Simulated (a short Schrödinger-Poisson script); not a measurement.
## Symmetric double-gate stack, ZrO2 on p-type Si(110)

Structure: symmetric double-gate stack, ZrO2 on p-type Si(110), at 300 K.

| layer | material | thickness (nm) | Na (cm⁻³) |
|---|---|---|---|
| 1 | ZrO2 | 13.2 | - |
| 2 | Si | 2 | 4e17 |
| 3 | ZrO2 | 13.2 | - |

Constants are typed, rounded textbook-type inputs, not results; the design itself was drawn at random and stands for no fabricated device. ZrO2: permittivity 25, conduction-band edge (eV) 1.45, gap (eV) 5.7, electron mass (mₑ) 0.3. Si: permittivity 11.7, conduction-band edge (eV) 0, gap (eV) 1.124, Nv at 300 K (cm⁻³) 3.1e19.

Channel valleys (confinement mass, in-plane density-of-states mass, number): Δ4 0.315, 0.324, 4; Δ2 0.19, 0.417, 2. At the gates, both at one voltage, the conduction-band edge of layer 1 lies 1.53 eV − eVg above the Fermi level of the channel. Gaps are held at their typed values at every temperature. Mesh 0.03 nm at interfaces.

From a short Schrödinger-Poisson script (our own, NumPy): 1D Poisson equation in equilibrium, electrons quantum, Hartree (BenDaniel-Duke, 12 states a valley, the channel's in-plane mass for all, wave functions ending at the dielectric), parabolic valleys, classical holes, full ionisation, no traps, pinning or gate leakage.

| Vg (V) | electrons (cm⁻²) | C (μF/cm²) | Δ4 E0 (meV) | Δ4 E1 (meV) | Δ2 E0 (meV) | Δ2 E1 (meV) |
|---|---|---|---|---|---|---|
| 0 | 5.26e6 | < 0.003 | 382.5 | 1276.8 | 578.8 | - |
| 0.1 | 2.52e8 | < 0.003 | 282.5 | 1176.8 | 478.8 | - |
| 0.2 | 1.18e10 | 0.0725 | 183.1 | 1077.4 | 379.4 | - |
| 0.3 | 3.07e11 | 1.17 | 98.5 | 992.5 | 294.8 | - |
| 0.4 | 1.44e12 | 2.25 | 57.5 | 950.4 | 253.9 | - |
| 0.5 | 2.96e12 | 2.59 | 37.4 | 928.8 | 233.7 | - |
| 0.6 | 4.62e12 | 2.72 | 24.3 | 914.0 | 220.6 | - |
| 0.7 | 6.35e12 | 2.79 | 14.4 | - | 210.7 | - |
| 0.8 | 8.10e12 | 2.84 | 6.3 | - | 202.6 | - |
| 0.9 | 9.88e12 | 2.86 | -0.7 | - | 195.7 | - |
| 1 | 1.17e13 | 2.88 | -6.8 | - | 189.5 | - |
| 1.1 | 1.35e13 | 2.90 | -12.5 | - | 183.9 | - |
| 1.2 | 1.53e13 | 2.91 | -17.7 | - | 178.7 | - |
| 1.3 | 1.71e13 | 2.92 | -22.6 | - | 173.8 | - |
| 1.4 | 1.89e13 | 2.93 | -27.2 | - | - | - |
| 1.5 | 2.08e13 | 2.93 | -31.7 | - | - | - |

Gate voltages with under 1e6 electrons/cm² are left out.

Subbands count from the Fermi level; a dash marks a level above the dielectric's band edge. The capacitance is that of both gates.
